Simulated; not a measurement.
A structure of fcc Pt (0 0 1) on tetragonal BaTiO3 (0 0 1) (film strained to the substrate, started from cuts of the bulks and a machine-learned relaxation; slabs Ba4Ti4O12 and Pt12, which can lie off the formulas) off equilibrium:

```yaml
crystal:
  lattice:
    - [3.98572, 0.00000, 0.01232]
    - [0.00000, 3.98572, 0.00986]
    - [2.08576, -0.59006, 30.37950]
  atoms:
    - { symbol: Ba, position: [0.93831, 0.02605, 0.11590] }
    - { symbol: Ti, position: [0.47786, 0.51105, 0.05234] }
    - { symbol: O, position: [0.42622, 0.53775, 0.11314] }
    - { symbol: O, position: [0.44565, 0.04789, 0.04731] }
    - { symbol: O, position: [0.94287, 0.54483, 0.04748] }
    - { symbol: Ba, position: [0.86512, 0.04345, 0.25513] }
    - { symbol: Ti, position: [0.40813, 0.52917, 0.18831] }
    - { symbol: O, position: [0.36699, 0.54587, 0.24939] }
    - { symbol: O, position: [0.38946, 0.04860, 0.18271] }
    - { symbol: O, position: [0.88783, 0.54657, 0.18274] }
    - { symbol: Ba, position: [0.77975, 0.06592, 0.39344] }
    - { symbol: Ti, position: [0.31398, 0.55666, 0.32618] }
    - { symbol: O, position: [0.29079, 0.56330, 0.38686] }
    - { symbol: O, position: [0.33636, 0.05149, 0.32061] }
    - { symbol: O, position: [0.83783, 0.55152, 0.32059] }
    - { symbol: Ba, position: [0.68399, 0.08822, 0.53504] }
    - { symbol: Ti, position: [0.22642, 0.57941, 0.46473] }
    - { symbol: O, position: [0.20191, 0.58414, 0.52434] }
    - { symbol: O, position: [0.25198, 0.07341, 0.45901] }
    - { symbol: O, position: [0.75176, 0.57414, 0.45897] }
    - { symbol: Pt, position: [0.02136, 0.61402, 0.69666] }
    - { symbol: Pt, position: [0.52204, 0.11400, 0.69660] }
    - { symbol: Pt, position: [0.56141, 0.60579, 0.63312] }
    - { symbol: Pt, position: [0.06313, 0.10593, 0.63301] }
    - { symbol: Pt, position: [0.94274, 0.62663, 0.82732] }
    - { symbol: Pt, position: [0.44279, 0.12682, 0.82731] }
    - { symbol: Pt, position: [0.48023, 0.62116, 0.76210] }
    - { symbol: Pt, position: [0.98035, 0.12116, 0.76215] }
    - { symbol: Pt, position: [0.87994, 0.62881, 0.95680] }
    - { symbol: Pt, position: [0.38352, 0.13191, 0.95706] }
    - { symbol: Pt, position: [0.40882, 0.63113, 0.89280] }
    - { symbol: Pt, position: [0.90951, 0.13020, 0.89272] }
```

Level of theory: PBE (plane waves to 420 eV, PAW). No spin–orbit coupling; the runs are not spin-polarised. Its k-point mesh 8×8×1, Fermi–Dirac width 0.05 eV.

Question: What forces act on the atoms (eV/Å, in the order given), and what is the pressure?

Answer: 
| atom | Fx | Fy | Fz |
|---|---|---|---|
| Ba1 | -0.106 | 0.090 | 0.351 |
| Ti2 | -0.244 | 0.267 | 0.519 |
| O3 | 0.068 | -0.053 | -0.739 |
| O4 | -0.108 | -0.155 | -0.606 |
| O5 | 0.142 | 0.095 | -0.598 |
| Ba6 | -0.001 | 0.008 | 0.001 |
| Ti7 | 0.065 | -0.077 | 0.500 |
| O8 | -0.057 | 0.030 | -0.322 |
| O9 | 0.022 | 0.016 | -0.075 |
| O10 | -0.012 | -0.005 | -0.085 |
| Ba11 | -0.002 | 0.001 | -0.053 |
| Ti12 | -0.073 | 0.032 | 0.300 |
| O13 | -0.006 | -0.005 | -0.186 |
| O14 | -0.016 | -0.002 | -0.034 |
| O15 | 0.012 | 0.006 | -0.037 |
| Ba16 | -0.011 | 0.003 | -0.797 |
| Ti17 | -0.042 | 0.013 | -0.002 |
| O18 | 0.091 | -0.012 | 0.217 |
| O19 | -0.009 | -0.015 | 0.113 |
| O20 | -0.009 | -0.014 | 0.094 |
| Pt21 | 0.019 | -0.011 | 0.126 |
| Pt22 | 0.038 | -0.011 | 0.260 |
| Pt23 | -0.029 | 0.004 | 0.112 |
| Pt24 | -0.046 | -0.009 | 0.161 |
| Pt25 | 0.035 | 0.004 | 0.097 |
| Pt26 | 0.015 | -0.022 | 0.084 |
| Pt27 | 0.018 | -0.011 | -0.057 |
| Pt28 | 0.015 | -0.004 | -0.046 |
| Pt29 | 0.018 | 0.019 | 0.516 |
| Pt30 | -0.005 | -0.009 | 0.514 |
| Pt31 | 0.134 | -0.119 | -0.199 |
| Pt32 | 0.082 | -0.054 | -0.129 |

Pressure: -2.36 GPa.
